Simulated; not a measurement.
Base system: C in the diamond structure (space group Fd-3m, No. 227).

```yaml
crystal:
  lattice:
    - [0.00000, 1.78579, 1.78579]
    - [1.78579, 0.00000, 1.78579]
    - [1.78579, 1.78579, 0.00000]
  atoms:
    - { symbol: C, position: [0.00000, 0.00000, 0.00000] }
    - { symbol: C, position: [0.25000, 0.25000, 0.25000] }
```

Cartesian axes are those of the cell as printed.

All numbers come from PBE (plane waves to 420 eV, PAW, no SOC).

The change: uniaxial strain ε_zz = +2.50 %, all other strain components held at zero, atoms relaxed at fixed cell.

Problem. Predict the stress tensor and what it implies for the stiffness.

Solution. Stress of the strained cell less that of the base (GPa, compression positive):
```
  -2.58    0.00    0.00
   0.00   -2.58    0.00
   0.00    0.00  -25.41
```

Then −Δσ_ii/ε with ε = 0.0250 gives secant stiffness values (nonlinear terms included at this strain): C33 ≈ 1020 GPa, C13 ≈ 103 GPa and C23 ≈ 103 GPa.

As a check, the harmonic strain energy −½ V₀ Δσ:ε is 11 meV/atom; the computed energy rise is 11 meV/atom.

Whether these cells are dynamically stable was not tested.

The program is a quantum-chemistry and plane-wave code.
